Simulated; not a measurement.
A structure of Ag-slab on Ti-slab (a run towards one local minimum of the spacing) (facing atoms over hollows or bridges; layers strained to one cell) off equilibrium:

```
CELL_PARAMETERS angstrom
      2.87922     0.00000     0.00000
     -1.43961     2.49348     0.00000
      0.00000     0.00000    34.19900
ATOMIC_POSITIONS crystal
  Ti 0.33333 0.66667 0.26317
  Ti 0.66667 0.33333 0.33042
  Ti 0.33333 0.66667 0.39767
  Ti 0.66667 0.33333 0.46493
  Ag 0.00000 0.00000 0.53072
  Ag 0.33333 0.66667 0.59943
  Ag 0.66667 0.33333 0.66814
  Ag 0.00000 0.00000 0.73685
```

Calculation: PBE+D3(BJ) (plane waves to 420 eV, PAW). Scalar-relativistic, without spin–orbit coupling; the runs are not spin-polarised. Its k-point mesh 18×18×1, Fermi–Dirac width 0.05 eV. A dipole correction is on.

**Question.** What forces act on the atoms (eV/Å, in the order given)?

**Answer.** 
```csv
atom,Fx,Fy,Fz
Ti1,0.000,0.000,0.416
Ti2,0.000,0.000,-0.569
Ti3,0.000,0.000,0.442
Ti4,0.000,0.000,-0.645
Ag5,0.000,0.000,0.254
Ag6,0.000,0.000,0.108
Ag7,0.000,0.000,-0.054
Ag8,0.000,0.000,0.049
```
